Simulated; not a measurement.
A stack in vacuum: Al-slab (2×2) on GaN-ML (√3×√3), started at antiparallel, shifted by (1/3,2/3) (GaN-ML a predicted or substrate-bound sheet, here free; layers strained to one cell); the local minimum reached from a spacing of 3.1 Å, and another start can end elsewhere.

Method: PBE+D3(BJ) (plane waves to 420 eV, PAW). Spin–orbit coupling is left out. Its k-point mesh 9×9×1, Fermi–Dirac width 0.05 eV. A dipole correction is on.

Task: Predict its spacing, binding and band alignment.

Result: The gap between facing atomic planes is 3.00 Å and the step of the vacuum level across the stack (top less bottom) is -0.06 eV. The in-plane strain of Al-slab against the same thin slab relaxed alone is +0.7 % and the interaction energy of the frozen layers comes out as -35.7 meV/Å². The interaction energy without the D3 term at this geometry comes out as -6.6 meV/Å² and the work functions of the lower and upper faces is 4.09 and 4.03 eV. The electron and hole barriers of GaN-ML, by shifting the isolated sheet's edges rigidly with the potential inside it is 0.58 and 1.58 eV and the work function of the free Al-slab face is 4.07 eV. The electron barrier by the Schottky–Mott rule, from the layers frozen as in the stack is 1.21 eV.
